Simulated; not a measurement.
Base system: TiAl (space group P4/mmm, No. 123; a = 2.7963 Å, c = 4.0381 Å; relaxed with 0.1 eV smearing). Axes: x, y, z lie along a, b, c of the conventional cell.

Computed with DFT with PBEsol, PAW potentials and a 420 eV plane-wave cutoff, scalar-relativistic without spin-orbit coupling.

Base values:

| Property | Value |
|---|---|
| Pressure | 0.0 GPa |
| Shortest interatomic distance | 2.796 Å |

Perturbation: uniaxial strain ε_zz = +2.50 %, all other strain components held at zero; the atoms relax in the strained cell.

Task: Estimate the effect on the energy relative to the base.

Result: The energy increases by 5.3 meV/atom.

Task: How does this affect the pressure?

Result: The pressure (mean of the normal stresses, compression positive) goes from zero to -2.8 GPa.

No phonon test of stability was made. All final runs are without spin polarisation.
